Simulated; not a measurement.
**How far PBE and PBEsol part for Pb**

Consider Pb in the fcc (Cu type) structure (space group Fm-3m, No. 225; a = 5.0339 Å).

(Cell as relaxed with PBE.)

Levels (PAW): PBE (420 eV, without spin-orbit coupling); PBEsol (420 eV, spin-orbit coupling left out).

Each level relaxes its own structure.

```
quantity                  PBE  PBEsol
-------------------  --------  ------
volume per atom      31.89 Å³       …
lattice parameter a   5.034 Å       …
band gap                 zero       …
```

**Question.** What does PBEsol give?

**Answer.** 
- volume per atom, PBEsol: 29.98 Å³
- lattice parameter a, PBEsol: 4.931 Å
- band gap, PBEsol: zero

PBE's volume per atom lies 1.91 Å³ above PBEsol's (6.4 %); PBE's lattice parameter a lies 0.103 Å above PBEsol's (2.1 %); the two agree on the band gap. Neither level is exact; PBEsol is the comparison here, not a measurement.

Stability against distortions was not tested.
